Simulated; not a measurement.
## By hand: formation energy of Ag_i in Sn (white tin, I4₁/amd)

Consider the formation energy of Ag_i in Sn (white tin, I4₁/amd). Reaction: 64 Sn (white tin) + Ag (fcc) → cell A.

A: a supercell of 64 sites of Sn (white tin, I4₁/amd) with Ag off the lattice sites (7 Sn at 2.77–3.18 Å); spin state with PBE: run without spin.

Method: PAW, neutral cells at 0 K with nuclei at rest, on structures from PBE. The program runs with its default PAW set. Larger cells are relaxed from a start prepared with the learned potential CHGNet, on a coarser mesh till forces fall under 0.03 eV/Å, which some starts already meet. A dispersion term (D3(BJ), or D4 for r2SCAN) was computed beside these levels and is taken off wherever the name lacks it. Space groups of crystals are read within 0.01 Å. Spin-orbit coupling is left out. The cells of 64 sites were run on a 3×3×3 k-mesh, on which this metal's total energy is not converged, so mesh and cell size may move the formation energy by a few tenths of an eV.

Total energies of the cells in eV, at zero smearing width. They compare only within one column; the weights balance every element.

| cell | atoms | weight | PBE |
|---|---|---|---|
| A: Sn:Ag_i | 65 | +1 | -393136.55242 |
| Sn (white tin) | 64 | −1 | -385546.60970 |
| Ag (fcc) | 1 | −1 | -7590.55433 |

PBE: (-393136.55242) − (-385546.60970) − (-7590.55433) = 0.612 eV.
